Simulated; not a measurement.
Consider MoS2 in the 2H-MoS2 type structure (space group P6_3/mmc, No. 194; a = 3.173 Å, c = 12.437 Å; layered, stacked along the Cartesian z axis).

Structures relaxed with plane-wave PAW DFT at the r2SCAN+rVV10 level (unnamed code 500 eV), no spin-orbit coupling.

Base:

Simulated powder pattern, Mo Kα, λ = 0.71073 Å (kinematic, ideal powder, no thermal factors, no anomalous dispersion; the 8 strongest lines at most, above 2 %, up to 2θ = 40°):

| 2θ (°) | I/Imax (%) | hkl |
|---|---|---|
| 6.55 | 100 | (002) |
| 14.86 | 30 | (100) |
| 15.22 | 16 | (101) |
| 16.26 | 17 | (102) |
| 17.85 | 84 | (103) |
| 22.22 | 44 | (105) |
| 25.89 | 24 | (110) |
| 26.73 | 16 | (112) |

Now apply this change: every S is replaced by Se, then cell and atoms are relaxed.

Q: Predict the new powder pattern.

A: 
Simulated powder pattern, Mo Kα, λ = 0.71073 Å (kinematic, ideal powder, no thermal factors, no anomalous dispersion; the 8 strongest lines at most, above 2 %, up to 2θ = 40°):

| 2θ (°) | I/Imax (%) | hkl |
|---|---|---|
| 6.22 | 50 | (002) |
| 14.26 | 39 | (100) |
| 17.08 | 100 | (103) |
| 21.20 | 50 | (105) |
| 24.83 | 34 | (110) |
| 30.29 | 19 | (203) |
| 35.59 | 22 | (118) |
| 39.56 | 16 | (213) |

The indices refer to each structure's own conventional cell; one index is shown for lines that coincide.

Whether these cells are dynamically stable was not tested.
